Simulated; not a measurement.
Cubic perovskite PbTiO3 (cubic high-temperature phase), treated with LDA (plane waves, PAW).

Input:

Input:
```yaml
crystal:
  lattice:
    - [3.9601638117, 0.0, 0.0]
    - [0.0, 3.9601638117, 0.0]
    - [0.0, 0.0, 3.9601638117]
  atoms:
    - { symbol: Ti, position: [0.5, 0.5, 0.5] }
    - { symbol: Pb, position: [0.0, 0.0, 0.0] }
    - { symbol: O, position: [0.5, 0.0, 0.5] }
    - { symbol: O, position: [0.0, 0.5, 0.5] }
    - { symbol: O, position: [0.5, 0.5, 0.0] }
basis:
  ecutwfc: 520
  ecutrho_ratio: 4
  xc_grid: 2
kpoints:
  mp_grid: { grid: [8, 8, 8] }
hamiltonian:
  xc: lda
  dispersion: none
  pseudopotentials: { kind: paw }
scf:
  occupations: { method: fermi_dirac, width: 0.01 }
  convergence: { dr2_threshold: 0.0000000005 }
output:
  forces: true
  stress: true
  eigenvalues: true
```

Output (set-up and result lines):

```
Crystal: 5 atoms, lattice volume = 62.107 Å³
Basis set: ecut = 520 eV, 1743 PW (Γ), exchange–correlation on 60×60×60 points (8 copies of the dense FFT grid, shifted against one another)
Bands: 27, of which v1, the nominal top of the filled ones, is band 22 counted from 1 (21 counted from 0)
Symmetry: 48 space group operations
Space group: Pm-3m (ITA 221), of the structure as read, at distance tolerance 4.0e-5 Å
k-points: 35 of 512
Functional: x = slater, c = lda
SCF iter   1: F=—  HF=-15722.732102 eV  |F-HF|=—  |Δ(HF+E_count)|=         —  Δρ=1.98e-2  dr2=2.40e-1
SCF iter   2: F=—  HF=-15722.688232 eV  |F-HF|=—  |Δ(HF+E_count)|=   4.39e-2  Δρ=6.26e-3  dr2=2.79e-2
  ...
SCF iter   7: F=—  HF=-15722.682153 eV  |F-HF|=—  |Δ(HF+E_count)|=   1.39e-9  Δρ=1.19e-6  dr2=6.75e-10
SCF iter   8: F=-15722.682153 eV  HF=-15722.682153 eV  |F-HF|=1.82e-12  |Δ(HF+E_count)|=  2.00e-11  Δρ=1.91e-7  dr2=2.00e-11
SCF 1 converged in 8 iterations: F = -15722.682153 eV  dr2 = 2.00e-11
SCF converged after 8 iterations
Free energy (F): -15722.682153 eV
Internal energy: -15722.682153 eV  (E = F + TS)
E sigma→0 (E₀):  -15722.682153 eV
Fermi energy:    10.945173 eV
--- Forces (eV/Å), atoms counted from 1 ---
  atom   1  Ti     0.00000000    -0.00000000     0.00000000
  atom   2  Pb     0.00000000     0.00000000     0.00000000
  atom   3  O     -0.00000000    -0.00000000     0.00000000
  atom   4  O      0.00000000    -0.00000000     0.00000000
  atom   5  O      0.00000000     0.00000000    -0.00000000
--- Stress (GPa, compression-positive) ---
      -10.519038       0.000000       0.000000
        0.000000     -10.519038       0.000000
        0.000000       0.000000     -10.519038
  P = ⅓ Tr σ = -10.5190 GPa (-105.190 kbar)
```

The cell is one volume of an energy–volume scan, off the minimum.

The PAW data were made under PBE.

Note: held by symmetry at 0 K, a high-temperature phase can be a saddle point.
